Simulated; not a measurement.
The reference is Cu in the fcc (Cu type) structure (space group Fm-3m, No. 225; a = 3.630 Å; relaxed with 0.1 eV smearing). Axes: x, y, z lie along the cube axes.

(Cell as relaxed with PBE.)

Levels (PAW): PBE (420 eV, without spin-orbit coupling); r2SCAN (500 eV, without spin-orbit coupling).

Each level relaxes its own structure.

| base | PBE | r2SCAN |
|---|---|---|
| volume per atom | 11.96 Å³ | 11.44 Å³ |
| lattice parameter a | 3.630 Å | 3.577 Å |
| band gap | zero | zero |

Now apply this change: tensor shear ε_xy = −1.52 % (engineering shear γ = -0.0304); the atoms relax in the strained cell.

| quantity | PBE | r2SCAN |
|---|---|---|
| energy relative to the base (free energy F) | +2.7 meV/atom | +3.1 meV/atom |
| shortest interatomic distance | 2.528 Å | 2.491 Å |
| stress (xx, yy, zz, yz, xz, xy; compression positive) | (0.2, 0.2, 0.0, 0.0, 0.0, 2.4) GPa | (0.3, 0.3, 0.0, 0.0, 0.0, 2.8) GPa |

PBE's energy relative to the base lies 0.4 meV/atom below r2SCAN's; PBE's shortest interatomic distance lies 0.037 Å above r2SCAN's (1.5 %). Neither level is exact; r2SCAN is the comparison here, not a measurement.

No phonon test of stability was made. All final runs are without spin polarisation.
